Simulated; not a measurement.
For BeF2 (P3₁21, No. 152), PBEsol (PAW) gives:

| Property | Value |
|---|---|
| lattice parameter a | 4.758 Å |
| lattice parameter c | 5.205 Å |
| band gap at the measured cell | 8.43 eV |

Problem. What does Hartree–Fock (PAW) give for the same quantities?

Solution. 
- lattice constant a: 4.809 Å (increases by 1.1 %)
- lattice parameter c: 5.264 Å (goes up by 1.1 %)
- band gap at the measured cell: 20.61 eV (goes up by 12.18 eV)

Changes are worked out from the printed values.

Unless a cell is named, each level is at its own relaxed cell (PBEsol 11.34, Hartree–Fock 11.72 Å³/atom).

Density-functional gaps are differences of (generalised) Kohn–Sham levels.

The program's density-functional and Hartree–Fock values are scalar-relativistic unless marked +SOC, with PAW data made under PBE.
